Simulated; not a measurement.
GeSb4Te7 (P-3m1, No. 164, 12 atoms in the cell; start mp-29641) was calculated with LDA (PAW).

Run with plane-wave cutoff 520 eV, 12×12×2 k mesh (along the axes of the cell as run), Fermi–Dirac smearing 0.01 eV, scalar-relativistic PAW data made under PBE.

Cell (relaxed at this level):

```cif
data_GeSb4Te7
_chemical_formula_sum 'Ge1 Sb4 Te7'
_space_group_name_H-M_alt 'P 1'
_space_group_IT_number 1
_cell_length_a 4.22964
_cell_length_b 4.22964
_cell_length_c 23.07921
_cell_angle_alpha 90.000
_cell_angle_beta 90.000
_cell_angle_gamma 120.000
loop_
_space_group_symop_operation_xyz
  'x, y, z'
loop_
_atom_site_label
_atom_site_type_symbol
_atom_site_fract_x
_atom_site_fract_y
_atom_site_fract_z
_atom_site_occupancy
Ge1 Ge 0.00000 0.00000 0.50000 1
Sb1 Sb 0.66667 0.33333 0.91546 1
Sb2 Sb 0.33333 0.66667 0.08454 1
Sb3 Sb 0.33333 0.66667 0.34359 1
Sb4 Sb 0.66667 0.33333 0.65641 1
Te1 Te 0.33333 0.66667 0.84151 1
Te2 Te 0.66667 0.33333 0.15849 1
Te3 Te 0.00000 0.00000 0.73015 1
Te4 Te 0.00000 0.00000 0.26985 1
Te5 Te 0.66667 0.33333 0.42896 1
Te6 Te 0.33333 0.66667 0.57104 1
Te7 Te 0.00000 0.00000 0.00000 1
```

### Question
What does this level give for the band gap and Γ–Γ gap?

### Answer

* **band gap**: 0.00 eV (under three smearing widths, so not firm)
* **Γ–Γ gap**: 0.41 eV

Note: the relaxation could not lower the start's symmetry, so the cell can be a saddle point above a distorted one.

Spin–orbit coupling is not included; in a compound of heavy Sb and Te it can change both gaps markedly, and can open a gap where bands touch without it. The band gap was read on the k mesh only.

The computed numbers hold no vibrational or temperature effects.

It cost very roughly 7 core-minutes of CPU time.

A start named mp-… is a Materials Project structure, which need not be a measured phase.
